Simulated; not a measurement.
**C interstitial started as a split pair with Ge (germanium host)**

All values below come from PBE, PAW (plane waves to 420 eV). A supercell of 64 sites (2×2×2 repeats of a cell of 8 atoms) was used; the energies come from a 2×2×2 shifted sampling of its zone. Site at the start: split with Ge along <100>. These values are not converged in cell size to better than tenths of an eV. PBE closes or nearly closes this host's gap, so even the neutral cell can hold carriers in host bands. Spin–orbit coupling is left out. Each state is the lowest found from its start.

Formation energies E_f are those of the neutral cell. Chemical conditions: host crystal and elements as references (Δμ(C) = 0.00 eV; C taken from its element, since no compound that bounds it was computed at this level; only phases computed here count, gases as isolated molecules at 0 K). Reference phases: C: graphite.

The name describes the start; the neighbours show where the atoms ended.

```json
[
 {"charge": "0†", "moment (μB)": "fractional", "point group": "–", "largest move off a lattice site (Å)": "0.34", "neighbours of the last C atom of the defect at the end (Å)": "Ge 1.86, Ge 1.93, Ge 1.93", "E_f, host crystal and elements as references (eV)": "4.33", "above the lowest spin state (eV)": "0.00"},
 {"charge": "0", "moment (μB)": "not spin-polarised", "point group": "Cs", "largest move off a lattice site (Å)": "0.38", "neighbours of the last C atom of the defect at the end (Å)": "Ge 1.86, Ge 1.93, Ge 1.93, Ge 3.29, Ge 3.30, Ge 3.47", "E_f, host crystal and elements as references (eV)": "4.35", "above the lowest spin state (eV)": "0.02"}
]
```

† Not settled in this cell, so no level is given: charge 0: fractional moment, a level filled in part.

Point groups are those of the whole cell at tolerances of 0.03 and 0.1 Å ("near" where only the looser one holds); none is given for unsettled states.

Starting moments that weren't kept: charge 0 began with 2 μB and ended with 0.7.
